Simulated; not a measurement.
Band-edge transport in semiconductors and insulators: AlN (F-43m) under several functionals (unnamed code without spin-orbit coupling). The PBE cell:

Space group F-43m (No. 216); a = b = c = 4.403 Å, α = β = γ = 90.00°

| atom | site | symmetry | x | y | z |
|---|---|---|---|---|---|
| Al | 4a | -43m | 0.0000 | 0.0000 | 0.0000 |
| N | 4c | -43m | 0.2500 | 0.2500 | 0.2500 |
(The calculation used a cell of 2 atoms; values per cell refer to that cell.)

| Functional | cell relaxed with | volume (Å³/atom) | band gap | electron conductivity mass | hole conductivity mass | Seebeck coefficient, n-type 1e19 cm⁻³ |
|---|---|---|---|---|---|---|
| PBE | PBE | 10.67 | 3.31 eV | 0.38 mₑ | 1.42 mₑ | -270 μV/K |
| PBEsol | PBEsol | 10.49 | 3.19 eV | 0.37 mₑ | 1.39 mₑ | -268 μV/K |
| r2SCAN | PBEsol | 10.49 | (withheld) | (withheld) | (withheld) | (withheld) |

Problem. Given the cheaper levels, estimate the r2SCAN row.

Solution. 
- r2SCAN, band gap: 3.94 eV
- r2SCAN, electron conductivity mass: 0.38 mₑ
- r2SCAN, hole conductivity mass: 1.39 mₑ
- r2SCAN, Seebeck coefficient, n-type 1e19 cm⁻³: -270 μV/K

For the band gap, PBE gives 3.31 eV and r2SCAN 3.94 eV: PBE lies 16 % below.

The PBE and r2SCAN rows stand on cells whose volumes differ by 1.8 %, so the difference holds the effect of the cell as well as that of the functional.

Masses are for dilute carriers at 300 K, harmonic means over directions unless an axis is named. Seebeck coefficients are for the stated density at 300 K, with one relaxation time for all states and whether or not that doping can be reached. Spin-orbit coupling is left out.

AlN (F-43m) is not the form stable at room temperature and pressure; it is a metastable, high-pressure, high- or low-temperature or hypothetical form.
